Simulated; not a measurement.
System: WSe2 (P-6m2, No. 187, 9 atoms in the cell; a slab of three layers with a wide vacuum gap along c, not the bulk crystal; start mp-1025572; a measured phase of this formula has another space group). Method: LDA (plane waves, PAW).

Settings: plane-wave cutoff 520 eV, 12×12×2 k mesh (along the axes of the cell as run), Fermi–Dirac smearing 0.01 eV, no spin polarisation, scalar-relativistic PAW data made under PBE.

Cell (relaxed at this level):

```cif
data_Se6W3
_chemical_formula_sum 'W3 Se6'
_space_group_name_H-M_alt 'P 1'
_space_group_IT_number 1
_cell_length_a 3.24903
_cell_length_b 3.24903
_cell_length_c 28.51534
_cell_angle_alpha 90.000
_cell_angle_beta 90.000
_cell_angle_gamma 120.000
loop_
_space_group_symop_operation_xyz
  'x, y, z'
loop_
_atom_site_label
_atom_site_type_symbol
_atom_site_fract_x
_atom_site_fract_y
_atom_site_fract_z
_atom_site_occupancy
W1 W 0.66667 0.33333 0.00000 1
W2 W 0.33333 0.66667 0.77537 1
W3 W 0.33333 0.66667 0.22463 1
Se1 Se 0.33333 0.66667 0.05846 1
Se2 Se 0.33333 0.66667 0.94154 1
Se3 Se 0.66667 0.33333 0.83384 1
Se4 Se 0.66667 0.33333 0.16616 1
Se5 Se 0.66667 0.33333 0.28298 1
Se6 Se 0.66667 0.33333 0.71702 1
```

Q: Estimate the band gap and direct gap at Γ that the calculation returns.

A: 
* **band gap**: 1.10 eV (on the SCF k mesh)
* **direct gap at Γ**: 2.82 eV

Note: the relaxation could not lower the start's symmetry, so the cell can be a saddle point above a distorted one.

Spin–orbit coupling is not included.

The computed numbers hold no vibrational or temperature effects.

A start named mp-… is a Materials Project structure, which need not be a measured phase.
